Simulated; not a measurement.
## A computed series for GeP3: element substitutions

The reference is GeP₃ (space group R-3m, No. 166).

```
GeP3
1.0
    3.52309     2.03406     3.15970
   -3.52309     2.03406     3.15970
    0.00000    -4.06811     3.15970
Ge P
2 6
Cartesian
  0.00000   0.00000   6.98636
  0.00000   0.00000   2.49274
  0.00000  -2.13402   3.72111
  0.00000   2.13402   5.75799
  1.84812   1.06701   3.72111
 -1.84812  -1.06701   5.75799
 -1.84812   1.06701   3.72111
  1.84812  -1.06701   5.75799
```

Each row replaces one element on all its sites; cell and atoms are relaxed.

All numbers come from an electronic-structure code, PBEsol, PAW, cutoff 420 eV, without spin-orbit coupling.

```tsv
case	shortest interatomic distance	space group
base	2.236 Å	R-3m (No. 166)
P → Si	2.550 Å	Im-3m (No. 229)
P → Sn	2.689 Å	R-3m (No. 166)
P → Pt	2.526 Å	R-3m (No. 166)
```

Stability against distortions was not tested. As relaxed here, Si3Ge, Sn3Ge and Pt3Ge are hypothetical phases, not in the database extracts checked. All final runs are without spin polarisation. All three substituted phases changed shape or symmetry markedly on relaxing and may have left the parent's structure type; Si3Ge became cubic.
